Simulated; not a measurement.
Step by step: energy of one form of ZrO2 over another

We look at the energy of one form of ZrO2 over another. The value is E(A) − E(B), in meV per atom.

A: ZrO2 (Pca2₁), 12 atoms in the cell.
```
CELL_PARAMETERS angstrom
      0.00000     5.09800     0.00000
      0.00000     0.00000     5.12793
      5.32460     0.00000     0.00000
ATOMIC_POSITIONS crystal
  Zr 0.73432 0.74998 0.03048
  Zr 0.26568 0.24998 0.96952
  Zr 0.73432 0.24998 0.46952
  Zr 0.26568 0.74998 0.53048
  O  0.46558 0.50162 0.22561
  O  0.53442 0.00162 0.77439
  O  0.46558 0.00162 0.27439
  O  0.53442 0.50162 0.72561
  O  0.93518 0.60440 0.36438
  O  0.06482 0.10440 0.63562
  O  0.93518 0.10440 0.13562
  O  0.06482 0.60440 0.86438
```

B: ZrO2 (P4₂/nmc), 6 atoms in the cell.
```yaml
crystal:
  lattice:
    - [3.62081, 0.00000, 0.00000]
    - [0.00000, 3.62081, 0.00000]
    - [0.00000, 0.00000, 5.28417]
  atoms:
    - { symbol: Zr, position: [0.00000, 0.00000, 0.00000] }
    - { symbol: Zr, position: [0.50000, 0.50000, 0.50000] }
    - { symbol: O, position: [0.00000, 0.50000, 0.30749] }
    - { symbol: O, position: [0.00000, 0.50000, 0.80749] }
    - { symbol: O, position: [0.50000, 0.00000, 0.19251] }
    - { symbol: O, position: [0.50000, 0.00000, 0.69251] }
```

Setting: static, neutral cells (PAW) whose structures rest at the PBE level. The program runs with its PAW set soft_1. Other levels take these structures. The lattices are those relaxed with PBE, so at other levels the solids can be strained, which adds to the spread. A dispersion term (D3(BJ), or D4 for r2SCAN) was computed beside these levels and is taken off wherever the name lacks it. Space groups of crystals are read within 0.01 Å.

Total energies of the cells in eV, at zero smearing width. They compare only within one column; the weights balance every element.

| cell | atoms | weight | r2SCAN | r2SCAN+D4 |
|---|---|---|---|---|
| A: ZrO2 (Pca2₁) | 12 | +1 | -21352.80332 | -21353.74302 |
| B: ZrO2 (P4₂/nmc) | 6 | −2 | -10676.34082 | -10676.80944 |

r2SCAN: (-21352.80332) − 2 × (-10676.34082) = -0.122 eV; dividing by 12 atoms gives -10 meV/atom.

r2SCAN+D4: (-21353.74302) − 2 × (-10676.80944) = -0.124 eV; dividing by 12 atoms gives -10 meV/atom.

What follows from the r2SCAN value: Against the thermal energy at 300 K, k_BT = 25.9 meV, the difference of 10.1 meV per atom is 0.39 k_BT. To turn the order at 1000 K, where k_BT = 86.2 meV, the higher one would need 0.12 k_B per atom more entropy.
